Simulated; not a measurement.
How far PBE and r2SCAN part for CdSe, Cd → Si

Base system: CdSe in the wurtzite structure (space group P6_3mc, No. 186; a = 4.3829 Å, c = 7.1547 Å).

(Cell as relaxed with PBE.)

Levels (PAW, earlier PAW set): PBE (420 eV, no spin-orbit coupling); r2SCAN (500 eV, spin-orbit coupling left out).

Each level relaxes its own structure.

```
base                      PBE    r2SCAN
-------------------  --------  --------
volume per atom      29.76 Å³  28.86 Å³
lattice parameter a  438.3 pm  434.0 pm
band gap              0.54 eV   1.10 eV
```

It is then changed as follows: every Cd is replaced by Si; the structure is relaxed again.

```csv
quantity,PBE,r2SCAN
lattice parameter a,468.2 pm,[?]
c/a ratio,1.200,[?]
smallest direct gap,0.87 eV,[?]
```

Question: Predict the r2SCAN column.

Answer: 
- lattice parameter a, r2SCAN: 467.9 pm
- c/a ratio, r2SCAN: 1.195
- smallest direct gap, r2SCAN: 1.12 eV

Both levels make the gap indirect, from H to a point on the Γ–K line; PBE's lattice parameter a lies 0.3 pm above r2SCAN's (0.1 %); PBE's c/a ratio lies 0.005 above r2SCAN's; PBE's smallest direct gap lies 0.25 eV below r2SCAN's. Neither level is exact; r2SCAN is the comparison here, not a measurement.

Whether these cells are dynamically stable was not tested. As relaxed here, SiSe is a hypothetical phase, not in the database extracts checked. SiSe changed shape or symmetry markedly on relaxing and may have left the parent's structure type. The zero or small gap of SiSe can change with the level of theory.
